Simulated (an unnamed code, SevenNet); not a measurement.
For WO3 (P6/mmm, No. 191, 12 atoms in the cell; start COD 1004057; the formula has other measured phases), the machine-learned potential SevenNet-0 (trained on PBE and PBE+U data) gives:

- lattice constant a = 7.506 Å
- c axis length = 3.861 Å

**Question.** What does LDA (PAW; the unnamed code) give for the same quantities?

**Answer.** 
- lattice constant a: 7.347 Å (decreases by 2.1 %)
- lattice parameter c: 3.777 Å (shrinks by 2.2 %)

Changes are worked out from the printed values.

Unless a cell is named, each level is at its own relaxed cell (SevenNet-0 15.70, LDA 14.71 Å³/atom).

Levels without +SOC leave out spin–orbit coupling, which shifts energies and cells of such heavy elements.

Caveats: both cells keep the start's P6/mmm symmetry, so each can be a saddle point above a distorted one. The unnamed code's density-functional and Hartree–Fock values are scalar-relativistic unless marked +SOC, with PAW data made under PBE.
